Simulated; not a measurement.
Consider the formation energy of the neutral V_H in MgH2 (rutile, P4₂/mnm). Reaction: 24 MgH2 (rutile) → cell A + 1/2 H2 (gas).

Cell A: a supercell of 72 sites of MgH2 (rutile, P4₂/mnm) with one empty H site amid 3 Mg; an odd number of electrons; spin state with PBE: net moment 1.0 μB a cell, k-point mesh 3×3×3.
```yaml
crystal:
  lattice:
    - [9.03246, 0.00000, 0.00000]
    - [0.00000, 9.03246, 0.00000]
    - [0.00000, 0.00000, 9.03919]
  atoms:
    - { symbol: Mg, position: [0.24958, 0.24952, 0.16661] }
    - { symbol: Mg, position: [0.99928, 0.00072, 0.00000] }
    - { symbol: H, position: [0.34738, 0.34767, 0.00000] }
    - { symbol: H, position: [0.15179, 0.15210, 0.00000] }
    - { symbol: H, position: [0.09786, 0.40218, 0.16688] }
    - { symbol: H, position: [0.40172, 0.09715, 0.16658] }
    - { symbol: Mg, position: [0.25151, 0.25021, 0.50000] }
    - { symbol: Mg, position: [0.99990, 0.00010, 0.33342] }
    - { symbol: H, position: [0.34938, 0.34653, 0.33290] }
    - { symbol: H, position: [0.15210, 0.15231, 0.33372] }
    - { symbol: H, position: [0.09819, 0.40189, 0.50000] }
    - { symbol: H, position: [0.40086, 0.09574, 0.50000] }
    - { symbol: Mg, position: [0.24958, 0.24952, 0.83339] }
    - { symbol: Mg, position: [0.99990, 0.00010, 0.66658] }
    - { symbol: H, position: [0.34938, 0.34653, 0.66710] }
    - { symbol: H, position: [0.15210, 0.15231, 0.66628] }
    - { symbol: H, position: [0.09786, 0.40218, 0.83312] }
    - { symbol: H, position: [0.40172, 0.09715, 0.83342] }
    - { symbol: Mg, position: [0.24961, 0.75039, 0.16654] }
    - { symbol: Mg, position: [0.00017, 0.49988, 0.00000] }
    - { symbol: H, position: [0.34779, 0.84771, 0.00000] }
    - { symbol: H, position: [0.15229, 0.65221, 0.00000] }
    - { symbol: H, position: [0.09751, 0.90249, 0.16664] }
    - { symbol: H, position: [0.40202, 0.59798, 0.16639] }
    - { symbol: Mg, position: [0.25003, 0.74997, 0.50000] }
    - { symbol: Mg, position: [0.00013, 0.50018, 0.33335] }
    - { symbol: H, position: [0.34836, 0.84691, 0.33326] }
    - { symbol: H, position: [0.15309, 0.65164, 0.33326] }
    - { symbol: H, position: [0.09777, 0.90223, 0.50000] }
    - { symbol: H, position: [0.40424, 0.59576, 0.50000] }
    - { symbol: Mg, position: [0.24961, 0.75039, 0.83346] }
    - { symbol: Mg, position: [0.00013, 0.50018, 0.66665] }
    - { symbol: H, position: [0.34836, 0.84691, 0.66674] }
    - { symbol: H, position: [0.15309, 0.65164, 0.66674] }
    - { symbol: H, position: [0.09751, 0.90249, 0.83336] }
    - { symbol: H, position: [0.40202, 0.59798, 0.83361] }
    - { symbol: Mg, position: [0.74926, 0.25074, 0.16682] }
    - { symbol: Mg, position: [0.50012, 0.99983, 0.00000] }
    - { symbol: H, position: [0.84787, 0.34783, 0.00000] }
    - { symbol: H, position: [0.65217, 0.15213, 0.00000] }
    - { symbol: H, position: [0.59758, 0.40242, 0.16576] }
    - { symbol: H, position: [0.90176, 0.09824, 0.16714] }
    - { symbol: Mg, position: [0.75000, 0.25000, 0.50000] }
    - { symbol: Mg, position: [0.49982, 0.99987, 0.33335] }
    - { symbol: H, position: [0.84620, 0.34948, 0.33379] }
    - { symbol: H, position: [0.65052, 0.15380, 0.33379] }
    - { symbol: H, position: [0.90168, 0.09832, 0.50000] }
    - { symbol: Mg, position: [0.74926, 0.25074, 0.83318] }
    - { symbol: Mg, position: [0.49982, 0.99987, 0.66665] }
    - { symbol: H, position: [0.84620, 0.34948, 0.66621] }
    - { symbol: H, position: [0.65052, 0.15380, 0.66621] }
    - { symbol: H, position: [0.59758, 0.40242, 0.83424] }
    - { symbol: H, position: [0.90176, 0.09824, 0.83286] }
    - { symbol: Mg, position: [0.75048, 0.75042, 0.16661] }
    - { symbol: Mg, position: [0.50002, 0.49998, 0.00000] }
    - { symbol: H, position: [0.84790, 0.84821, 0.00000] }
    - { symbol: H, position: [0.65233, 0.65262, 0.00000] }
    - { symbol: H, position: [0.59782, 0.90214, 0.16688] }
    - { symbol: H, position: [0.90285, 0.59828, 0.16658] }
    - { symbol: Mg, position: [0.74979, 0.74849, 0.50000] }
    - { symbol: Mg, position: [0.49962, 0.50038, 0.33142] }
    - { symbol: H, position: [0.84769, 0.84790, 0.33372] }
    - { symbol: H, position: [0.65347, 0.65062, 0.33290] }
    - { symbol: H, position: [0.59811, 0.90181, 0.50000] }
    - { symbol: H, position: [0.90426, 0.59914, 0.50000] }
    - { symbol: Mg, position: [0.75048, 0.75042, 0.83339] }
    - { symbol: Mg, position: [0.49962, 0.50038, 0.66858] }
    - { symbol: H, position: [0.84769, 0.84790, 0.66628] }
    - { symbol: H, position: [0.65347, 0.65062, 0.66710] }
    - { symbol: H, position: [0.59782, 0.90214, 0.83312] }
    - { symbol: H, position: [0.90285, 0.59828, 0.83342] }
```

Reference: MgH2 (rutile, P4₂/mnm), 72 atoms in the cell, a perfect crystal on lattice vectors that match the other cells', k-point mesh 3×3×3 on the run's own vectors.

Reference: an isolated H2 molecule (singlet) in a box of 11 × 11 × 13 Å.

All numbers come from an electronic-structure code, plane waves with PAW, the program's default PAW set, cutoff 420 eV. The structures are at rest with PBE, within the held lattices; other levels are single points on them. HSE06 runs on coarser k-point meshes, mended by the PBE difference between the two meshes. Neutral cells; Fermi-Dirac smearing of at most 0.05 eV in the solids, energies taken to zero width. The lattices are those relaxed with PBE, so at other levels the solids can be strained, which adds to the spread. Larger cells are relaxed from a start prepared with the learned potential CHGNet, on a coarser mesh till forces fall under 0.03 eV/Å, which some starts already meet. A dispersion term (D3(BJ), or D4 for r2SCAN) was computed beside these levels and is taken off wherever the name lacks it. No zero-point or thermal terms. The structures are the rest points that the relaxations reached, not proven lowest. Spin states are those reached from the starting moments, not proven ground states. No correction for cell size. Mesh and cell size may move defect energies by 0.1 eV or more. The value holds for the reservoirs listed; other chemical potentials shift it. Cell A has symmetry Amm2 and got no random move, so less symmetric positions, which may lie lower, weren't tried.

Problem. What value does HSE06 give?

Solution. 1.40 eV, for 24 MgH2 (rutile) → cell A + 1/2 H2 (gas).

Problem. What do the other levels give, and how wide is the spread?

Solution. 
```json
[
 {"Level": "PBE", "value (eV)": "1.31", "less HSE06": "-0.09"}
]
```

The levels span 0.09 eV, from PBE (1.31) to HSE06 (1.40).
